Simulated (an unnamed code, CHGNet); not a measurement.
For YSF (P4/nmm, No. 129; start mp-10086), the machine-learned potential CHGNet-r²SCAN (trained on r²SCAN data) gives:

```
Quantity                          Value
------------------------------  -------
equilibrium lattice constant a  3.772 Å
c axis length                   6.828 Å
```

Task: What does PBEsol (unnamed code, PAW) give for the same quantities?

Result: 
- lattice constant a: 3.736 Å (shrinks by 1.0 %)
- lattice parameter c: 6.771 Å (decreases by 0.8 %)

Changes are worked out from the printed values.

Unless a cell is named, each level is at its own relaxed cell (CHGNet-r²SCAN 16.19, PBEsol 15.75 Å³/atom).

Caveats: the relaxation could not lower the start's symmetry, so the cell can be a saddle point above a distorted one (CHGNet-r²SCAN, PBEsol). The unnamed code's density-functional and Hartree–Fock values are scalar-relativistic unless marked +SOC, with PAW data made under PBE.

A start named mp-… is a Materials Project structure, which can be a computed phase never made.
